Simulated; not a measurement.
# Planar faults of C

In-plane lattice held at the perfect crystal's; energies per fault against the perfect crystal. 3C is cubic diamond and 2H is hexagonal diamond (lonsdaleite), not graphite. Each is held in the type named, stable or not.

All values below come from PBE (plane waves to 420 eV, PAW). No spin–orbit coupling; PBE gaps are too small against experiment.

```tsv
fault	layers in the cell	energy (mJ/m²)	excess height (Å)
I2 fault in 2H	14	-318	-0.05
intrinsic fault in 3C	11	259	+0.06
extrinsic fault in 3C	10	214	+0.05
E fault in 2H	11	-455	-0.08
I1 fault in 2H	10	-176	-0.03
twin boundary in 3C	10	104	+0.03
```
